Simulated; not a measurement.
# The (111) surface of silicon, SH on every dangling bond (bottom of the slab: built like the top, H on every dangling bond, free)

These are PBE (plane waves to 420 eV, PAW) values and carry that method's errors.

Slab: 11 atoms, 14.1 Å thick at the start with caps and adatoms; k 9x9x1, smearing 0.025 eV, dipole-corrected; 2 atoms held, the rest relaxed; no symmetry held; no spin, no spin-orbit, no U. It is one candidate, not shown to be the stable structure of the face.

| Property | Value |
|---|---|
| gap of the slab on its k-mesh | 0.76 eV |
| highest filled level below the top vacuum level | 4.93 eV |
| energy released by relaxation | 0.085 eV |
| cost | roughly 4 core-minutes |
